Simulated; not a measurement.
Band offset of GaP/GaAs (111) on GaP by the potential line-up, from a (111) superlattice of 4 double layers of GaP and 11 of GaAs (both in the zinc blende type), in-plane lattice that of GaP; the cell holds Ga15P4As11. Offsets are the edge of GaAs less that of GaP.

Methods: PBE (plane waves to 420 eV, PAW); HSE06 (plane waves to 420 eV, PAW). Geometries and values that name no level are of the first. Scalar-relativistic, without spin–orbit coupling; PBE gaps are too small against experiment. Its k-point mesh 9×9×1, Fermi–Dirac width 0.01 eV. HSE06 ran on meshes of its own (6×6×2); its edges and gaps are taken over the mesh and over extra points off it, mostly where PBE has its edges.

| quantity (eV) | GaP | GaAs |
|---|---|---|
| valence edge over the bulk's mean potential (HSE06) | 2.927 | 1.860 |
| conduction edge over the same (HSE06) | 5.277 | 3.063 |

In the superlattice the mean electrostatic potential energy in GaAs lies +1.768 eV against that in GaP (PBE).

### Question
Work out the offsets and the type of alignment.

### Answer
Valence: 1.860 − (2.927) + (+1.768) = +0.701 eV. Conduction: 3.063 − (5.277) + (+1.768) = -0.446 eV. The junction is type I (straddling).
